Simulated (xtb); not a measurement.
xtb 6.7.1, GFN1-xTB: NMP anion (CN1CCCC1=O), charge -1, multiplicity 2, 16 atoms. The geometry is a generated start, not checked to be a minimum at this level.

| Item | Value |
|---|---|
| method | GFN1-xTB |
| --acc | 1 (default) |
| --etemp (K) | 300 (default) |
| detailed input (--input) | none: ANC optimiser, Lindh (1995) Hessian, microcycle=20, maxdispl=1.0, hlow=0.01 (default) |
| basis functions | 46 |
| valence electrons | 41 |

```xyz
16

C      2.0788    -0.3572     0.3114
N      0.6657    -0.1618     0.1519
C      0.1319     0.7454    -0.8348
C     -1.3482     0.8609    -0.4518
C     -1.6299    -0.4462     0.2873
C     -0.2684    -0.8734     0.8181
O     -0.0426    -1.7043     1.6683
H      2.5754     0.5965     0.5089
H      2.5157    -0.8067    -0.5864
H      2.2232    -1.0276     1.1582
H      0.2577     0.3338    -1.8446
H      0.6533     1.7062    -0.7905
H     -1.4923     1.7071     0.2208
H     -1.9874     1.0012    -1.3215
H     -2.3518    -0.3474     1.0948
H     -1.9813    -1.2264    -0.3901
```

Charge -1 and multiplicity 2 are set for this test and not shown to be the ground state. GFN-xTB has no spin term: --uhf 1 sets the occupations alone.

The structure is relaxed from this start with --opt LEVEL for the levels crude, sloppy, loose, lax, normal, tight, vtight, extreme, once each. Up to the end of the extreme run atoms move by at most 0.40 Å along an axis.

Choose the cheapest level whose final energy lies within 1 meV of that of extreme.

normal: 22 cycles against 35, ending 0.36 meV above.

| level | cycles | energy above the extreme run (meV) | gradient norm (eV/Å) |
|---|---|---|---|
| crude | 14 | 3.1 | 0.31 |
| sloppy | 15 | 1.8 | 0.11 |
| loose | 15 | 1.8 | 0.11 |
| lax | 16 | 1.4 | 0.082 |
| normal | 22 | 0.36 | 0.015 |
| tight | 27 | 0.039 | 0.0098 |
| vtight | 31 | under 0.01 | 0.0020 |
| extreme | 35 | — | 0.00076 |
